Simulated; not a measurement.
Terminations of the (110) face of rutile SnO2 against the chemical potential of O. Δμ(O) runs from -2.44 eV (Sn-rich) to 0 (O-rich), a span set by the bulk's formation energy; reservoirs: ½ O2(g), beta tin. Values are surface energies in J/m², without vibrational terms. Labels give the top and bottom planes; other terminations than these are not in the comparison.

Calculation: PBE (plane waves to 420 eV, PAW).

Terminations: O / O (stoichiometric); 2 O + 2 Sn / 2 O + 2 Sn (excess 1 Sn).

Q: Which termination is lowest at each limit, and at what surface energy?

A: Sn-rich: 2 O + 2 Sn / 2 O + 2 Sn (excess 1 Sn), 0.82 J/m²; O-rich: O / O (stoichiometric), 0.96 J/m².
